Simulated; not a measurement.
Input:

```xyz
2
Lattice="0.0000 2.7169 2.6354 2.7169 0.0000 2.6354 2.7169 2.7169 0.0000" Properties=species:S:1:pos:R:3 pbc="T T T"
Si     0.0000     0.0000     0.0000
Si     1.3584     1.3584     1.3177
```

No spin polarisation.

Method: PBEsol, no spin-orbit coupling. Settings: 11×11×11 k-points, 0.05 eV Fermi–Dirac smearing.

Q: Predict the gap character and electron mass.

A: 
* **Gap character**: indirect, Γ → Γ–M (81 % along)
* **Electron mass**: 0.95 mₑ along k, 0.19 mₑ across (off the special points)

The cells carry an imposed strain or load. Masses are band curvatures over ±0.01 Å⁻¹ around the edge. Along k means along the line from Γ to the band edge. No phonon test of stability was made. The cell was made from Si in the diamond structure (space group Fd-3m, No. 227) by this change: uniaxial strain ε_zz = −3.00 %. The zero or small gap of Si under uniaxial strain ε_zz = −3.00 % can change with the level of theory.
